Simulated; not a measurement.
A periodic model of amorphous Hf18O37Sr:

```
CELL_PARAMETERS angstrom
      9.01332     0.00000     0.00000
      0.00000     9.01332     0.00000
      0.00000     0.00000     9.01332
ATOMIC_POSITIONS crystal
  Hf 0.31748 0.91134 0.72709
  Hf 0.71975 0.70152 0.45792
  Hf 0.24027 0.22353 0.39383
  Hf 0.56238 0.42638 0.23693
  Hf 0.08551 0.04119 0.99435
  Hf 0.64091 0.36606 0.58281
  Hf 0.12534 0.87144 0.31706
  Hf 0.92502 0.42310 0.88105
  Hf 0.82930 0.69814 0.10803
  Hf 0.86411 0.09604 0.59836
  Hf 0.42651 0.80325 0.12610
  Hf 0.56188 0.62414 0.84544
  Hf 0.89820 0.24901 0.26149
  Hf 0.56067 0.04867 0.38336
  Hf 0.30814 0.60971 0.50853
  Hf 0.30266 0.29019 0.75850
  Hf 0.20887 0.48966 0.11835
  Hf 0.92731 0.79882 0.78540
  O  0.21819 0.87549 0.10738
  O  0.91775 0.75407 0.31728
  O  0.63978 0.12828 0.61935
  O  0.83401 0.31428 0.70274
  O  0.92837 0.88345 0.03717
  O  0.50922 0.54364 0.44528
  O  0.38890 0.68269 0.70027
  O  0.72871 0.77307 0.89783
  O  0.09086 0.37857 0.27780
  O  0.16841 0.39158 0.90848
  O  0.78781 0.08443 0.37311
  O  0.76404 0.42234 0.38863
  O  0.03398 0.18149 0.48501
  O  0.57840 0.95468 0.17594
  O  0.24364 0.40406 0.56316
  O  0.46058 0.84895 0.90834
  O  0.93778 0.23077 0.02794
  O  0.63828 0.66216 0.22915
  O  0.07045 0.08065 0.22763
  O  0.98507 0.59288 0.75479
  O  0.42703 0.57915 0.04338
  O  0.26308 0.66715 0.28184
  O  0.19934 0.81785 0.52783
  O  0.50027 0.38754 0.77222
  O  0.32948 0.01837 0.34030
  O  0.99925 0.56485 0.06817
  O  0.49876 0.26884 0.41877
  O  0.93529 0.04390 0.80283
  O  0.85083 0.85845 0.58601
  O  0.14126 0.85837 0.83173
  O  0.73162 0.50575 0.97459
  O  0.56137 0.84926 0.48203
  O  0.30675 0.11661 0.61152
  O  0.68030 0.26054 0.16191
  O  0.35226 0.33695 0.20113
  O  0.28459 0.10424 0.89052
  O  0.68876 0.58950 0.65446
  Sr 0.68360 0.07523 0.95817
```

Methods: PBE, scalar-relativistic without spin-orbit coupling; r2SCAN, scalar-relativistic without spin-orbit coupling; HSE06, scalar-relativistic without spin-orbit coupling. Neutral PBE cell, which sets geometry, pressure and energy: sampling: a 2×2×2 Γ-centred mesh; Fermi-Dirac width 0.02 eV; no spin polarisation. Exact exchange is cut at the faces of this 9 Å cell, which leaves hybrid gaps a finite-size error.

A CHGNet melt-quench gave the starting glass, which DFT then relaxed. O atoms were pushed apart under 1.9 Å during the dynamics, to hinder bonds among them. The hot cell started wider than the set density and was brought back towards it in steps. It is the lowest in DFT energy of 2 quenches. It is a model cell: composition and starting density were chosen by hand, and all elements were melted together. No dispersion term was used. Its density started from a set value of 8.83 and ended at 8.83 g/cm³. The simulated quench (nominally 380 K/ps over its main leg) is rapid and tends to freeze in more defects than a deposited or slowly cooled glass has. A cell of this size samples the disorder only roughly. The volume was held where the preparation left it. Cycles of charging lowered its energy after that relaxation.

**Question.** Give the pressure, the energy against reference phases and the spacing of the highest filled and lowest empty levels.

**Answer.** 
The pressure on a 2×2×2 Γ-centred mesh is -0.59 GPa and the largest force and stress component on that mesh (the relaxation ran on the zone centre alone) is 0.12 eV/Å and 1.4 GPa. The energy relative to HfO2 (P2_1/c) + SrHfO3 (I4/mcm) (lowest mix at this level among the phases computed, not always the ambient ones) is 190 meV/atom and the level gap on a 2×2×2 Γ-centred mesh (PBE) comes out as 3.76 eV. The level gap at the zone centre (PBE) is 3.85 eV. The level gap at the zone centre (r2SCAN) is 4.33 eV and the level gap at the zone centre (HSE06) is 5.44 eV. The distance between the nearest levels spread over more than a fifth of the atoms or a third of the atoms of their main element (six at least) (PBE, zone centre) comes out as 4.02 eV.

**Question.** At PBE and the zone centre, how localised are the states just below and above the Fermi level (participation number: the atoms over which a state spreads)?

**Answer.** The highest filled state is spread over 6.2 atoms' worth, largest on O43, with weights by element (charge in smoothed Voronoi cells) O 0.95, Hf 0.04, Sr 0.00. The lowest empty state is spread over 14.1 atoms' worth, largest on Hf12, with weights by element (charge in smoothed Voronoi cells) Hf 0.59, O 0.40, Sr 0.00.

At PBE the levels at the filled edge of the gap are localised (band-tail or defect states).

Neighbours within Hf-Hf 3.34 Å, Hf-O 2.70 Å, Hf-Sr 3.76 Å, O-O 1.58 Å, O-Sr 3.13 Å, Sr-Sr 4.18 Å count as bonded. Two cations that share two anions don't count as bonded, nor two that share one unless they lie closer than Hf-Hf 3.25 Å, Hf-Sr 3.66 Å, Sr-Sr 4.07 Å.

Added carriers, by PBE, scalar-relativistic without spin-orbit coupling on the zone centre alone. Charged cells keep the cell fixed and stand in a uniform background, with no image correction, at a width of 0.01 eV; where the count is odd the moment is locked at 1 μB, unless the neutral cell bore moments. Each starts from the undistorted neutral geometry alone. PBE's self-interaction favours spread-out carriers, so it can miss traps that a hybrid finds.

**Question.** What happens at PBE when the cell takes an extra electron and the atoms relax?

**Answer.** Relaxation lowers the charged cell by 0.32 eV. The largest moves are O46 0.35 Å, O23 0.31 Å, Sr56 0.31 Å, O37 0.29 Å. The level that holds the added charge spreads over 9.4 atoms' worth, most on Hf16 (weight 0.25): a partly localised carrier. Bonds broken: Hf3-O37, O23-Sr56. Made neutral again at that geometry, the cell lies +0.82 eV from the neutral start.

**Question.** What happens at PBE when the cell takes a hole and the atoms relax?

**Answer.** Relaxation lowers the charged cell by 0.19 eV. The largest moves are O19 0.21 Å, O23 0.12 Å, O43 0.12 Å, O51 0.12 Å. The level that was emptied spreads over 3.8 atoms' worth, most on O43 (weight 0.46): a localised (trapped) carrier, which neighbours of that atom can share. No bond crosses its cut-off with a change of over 0.15 Å (metal-metal contacts aside). Made neutral again at that geometry, the cell lies +0.60 eV from the neutral start.
